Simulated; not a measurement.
A structure of (PbTe)4/(SnTe)8 rock salt (001) superlattice on PbTe off equilibrium:

```
CELL_PARAMETERS angstrom
      4.64529     0.00000     0.00000
      0.00000     4.64529     0.00000
      0.00000     0.00000    38.39084
ATOMIC_POSITIONS crystal
  Pb 0.00000 0.00000 0.00000
  Te 0.50000 0.50000 0.00000
  Pb 0.50000 0.50000 0.08555
  Te 0.00000 0.00000 0.08555
  Pb 0.00000 0.00000 0.17110
  Te 0.50000 0.50000 0.17110
  Pb 0.50000 0.50000 0.25665
  Te 0.00000 0.00000 0.25665
  Sn 0.00000 0.00000 0.34054
  Te 0.50000 0.50000 0.34054
  Sn 0.50000 0.50000 0.42276
  Te 0.00000 0.00000 0.42276
  Sn 0.00000 0.00000 0.50499
  Te 0.50000 0.50000 0.50499
  Sn 0.50000 0.50000 0.58721
  Te 0.00000 0.00000 0.58721
  Sn 0.00000 0.00000 0.66944
  Te 0.50000 0.50000 0.66944
  Sn 0.50000 0.50000 0.75166
  Te 0.00000 0.00000 0.75166
  Sn 0.00000 0.00000 0.83389
  Te 0.50000 0.50000 0.83389
  Sn 0.50000 0.50000 0.91611
  Te 0.00000 0.00000 0.91611
```

Level of theory: PBE (plane waves to 420 eV, PAW). No spin–orbit coupling. Its k-point mesh 7×7×1, Fermi–Dirac width 0.01 eV.

Q: What forces act on the atoms (eV/Å, in the order given), and what is the pressure?

A: 
| atom | Fx | Fy | Fz |
|---|---|---|---|
| Pb1 | 0.000 | 0.000 | 0.116 |
| Te2 | 0.000 | 0.000 | -0.044 |
| Pb3 | 0.000 | 0.000 | 0.025 |
| Te4 | 0.000 | 0.000 | 0.025 |
| Pb5 | 0.000 | 0.000 | -0.025 |
| Te6 | 0.000 | 0.000 | -0.025 |
| Pb7 | 0.000 | 0.000 | -0.116 |
| Te8 | 0.000 | 0.000 | 0.044 |
| Sn9 | 0.000 | 0.000 | -0.104 |
| Te10 | 0.000 | 0.000 | 0.047 |
| Sn11 | 0.000 | 0.000 | -0.027 |
| Te12 | 0.000 | 0.000 | -0.026 |
| Sn13 | 0.000 | 0.000 | 0.003 |
| Te14 | 0.000 | 0.000 | 0.008 |
| Sn15 | 0.000 | 0.000 | -0.003 |
| Te16 | 0.000 | 0.000 | -0.003 |
| Sn17 | 0.000 | 0.000 | 0.003 |
| Te18 | 0.000 | 0.000 | 0.003 |
| Sn19 | 0.000 | 0.000 | -0.003 |
| Te20 | 0.000 | 0.000 | -0.008 |
| Sn21 | 0.000 | 0.000 | 0.027 |
| Te22 | 0.000 | 0.000 | 0.026 |
| Sn23 | 0.000 | 0.000 | 0.104 |
| Te24 | 0.000 | 0.000 | -0.047 |

Pressure: -0.72 GPa.
